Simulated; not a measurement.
MgSe under load (space group I4/mmm), r2SCAN with spin-orbit coupling, rigid bands run with an electronic-structure code. Condition of this run: biaxial stress xx = yy = 2 GPa (compression positive) (the target of the relaxation). Band gap 2.30 eV, N_c = 9.22e18 cm⁻³ and N_v = 1.86e19 cm⁻³ at 300 K, conductivity masses along z (a = (0.00, 2.70, 2.76) Å; b = (2.70, 0.00, 2.76) Å; c = (2.70, 2.70, 0.00) Å) of 0.265 mₑ (electrons) and 0.699 mₑ (holes). Take k_BT = 0.02585 eV.

Q: Find the intrinsic carrier density and the intrinsic Fermi level.

A: n_i = √(N_c N_v) exp(−E_g/2k_BT) = 1.31e19 × exp(−44.48) = 6.3e-1 cm⁻³. The level lies (k_BT/2) ln(N_v/N_c) = 9 meV from mid-gap (positive towards the conduction band). Each 0.1 eV added to the gap lowers n_i by a factor of 6.9.

Q: A film of it is 3 nm thick, with its normal along the direction named. Estimate the confinement energies in an infinite well.

A: ħ²π²/(2m t²) = 0.376 eV·nm²/(m/mₑ × t²) gives 158 meV for electrons and 59.8 meV for holes, so the gap would widen to about 2.52 eV. Finite barriers and nonparabolic bands lower this, and with several valleys or bands the heaviest mass along the normal sets the lowest level, not this average.

Q: What thermal injection velocity √(2k_BT/πm) limits a ballistic channel along the direction named?

A: 1.05e7 cm/s for electrons and 6.44e6 cm/s for holes, a ratio of √(m_h/m_e) = 1.62, for dilute carriers.

Rigid bands with the computed gap; masses take one relaxation time for all states.
